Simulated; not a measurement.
## Response to strain in BP

Base system: BP in the zinc blende structure (space group F-43m, No. 216; a = 4.537 Å).

Strains are applied to the cell and any free atomic positions relax.

Calculations: r2SCAN (PAW, without spin-orbit coupling).

```csv
change,smallest direct gap,volume per atom,electron mass
base,3.60 eV,11.67 Å³,"1.3 mₑ along k, 0.22 mₑ across (off the special points)"
isotropic strain +0.50 %,3.58 eV,11.85 Å³,"1.3 mₑ along k, 0.22 mₑ across (off the special points)"
isotropic strain +1.00 %,3.56 eV,12.02 Å³,"1.3 mₑ along k, 0.22 mₑ across (off the special points)"
isotropic strain +1.50 %,3.54 eV,12.20 Å³,"1.2 mₑ along k, 0.22 mₑ across (off the special points)"
isotropic strain +2.00 %,3.52 eV,12.38 Å³,"1.2 mₑ along k, 0.22 mₑ across (off the special points)"
isotropic strain +2.50 %,3.50 eV,12.57 Å³,"1.2 mₑ along k, 0.22 mₑ across (off the special points)"
isotropic strain +3.00 %,?,12.75 Å³,"1.2 mₑ along k, 0.22 mₑ across (off the special points)"
```

Problem. Some entries are withheld; estimate them.

Solution. 
- isotropic strain +3.00 %, smallest direct gap: 3.48 eV

Effective masses come from finite differences of ±0.01 Å⁻¹. Along k means along the line from Γ to the band edge. No phonon test of stability was made.
